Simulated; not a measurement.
Start of a relaxation of fcc Ag (0 0 1) on zinc-blende ZnSe (0 0 1) (film strained to the substrate, started from cuts of the bulks and a machine-learned relaxation; slabs Se6Zn5 and Ag12, which can lie off the formulas), prepared with a machine-learned potential:

```xyz
23
Lattice="4.0549 0.0000 0.0000 0.0000 4.0549 -0.1335 0.0000 -0.3032 29.3537" Properties=species:S:1:pos:R:3 pbc="T T T"
Se     0.0000     1.6739     3.9116
Se     2.0274     3.6907     0.9427
Se     0.0000     1.8386     9.6701
Se     2.0274     3.7473     6.7340
Se     0.0000     2.3399    15.3960
Se     2.0274     4.0128    12.4748
Zn     0.0000     3.7332     5.3026
Zn     2.0274     1.7012     2.4946
Zn     0.0000     3.9148    11.0333
Zn     2.0274     1.7631     8.2381
Zn     2.0274     2.0334    13.9590
Ag     0.0000     3.0996    19.6253
Ag     2.0274     1.0864    19.6814
Ag     2.0274     2.9955    17.4415
Ag     0.0000     0.9205    17.5983
Ag     0.0000     3.2615    23.9231
Ag     2.0274     1.2316    23.9891
Ag     2.0274     3.1922    21.7663
Ag     0.0000     1.1610    21.8332
Ag     0.0000     3.3663    28.3062
Ag     2.0274     1.3255    28.2426
Ag     2.0274     3.3160    26.0707
Ag     0.0000     1.2954    26.1505
```

All values below come from PBE (plane waves to 420 eV, PAW). Spin–orbit coupling is left out; the runs are not spin-polarised. Its k-point mesh 8×8×1, Fermi–Dirac width 0.05 eV.

Held fixed: cell quantities a, b, gamma; free forces relaxed under 0.04 eV/Å.

**Question.** What does it relax into, and how much energy is released?

**Answer.** The energy falls by 0.176 eV, and the end has space group Pm, which the start had and the run cannot lower.

```xyz
23
Lattice="4.0549 0.0000 0.0000 0.0000 4.0528 -0.1878 0.0000 -0.7074 29.0305" Properties=species:S:1:pos:R:3 pbc="T T T"
Se     0.0000     1.7865     3.8049
Se     2.0275     3.6789     0.8234
Se     0.0000     2.0496     9.5296
Se     2.0275     3.9435     6.5729
Se     0.0000     2.3145    15.2776
Se     2.0275     4.2105    12.2967
Zn     0.0000     3.8777     5.1415
Zn     2.0275     1.7224     2.3770
Zn     0.0000     4.1433    10.8672
Zn     2.0275     1.9832     8.0973
Zn     2.0275     2.2486    13.8157
Ag     0.0000     2.5027    19.3551
Ag     2.0275     0.4785    19.4643
Ag     2.0275     2.4087    17.3078
Ag     0.0000     0.3766    17.2460
Ag     0.0000     2.7002    23.6234
Ag     2.0275     0.6749    23.7216
Ag     2.0275     2.6037    21.5048
Ag     0.0000     0.5758    21.5901
Ag     0.0000     2.9008    27.9930
Ag     2.0275     0.8653    27.9035
Ag     2.0275     2.8000    25.7739
Ag     0.0000     0.7716    25.8480
```
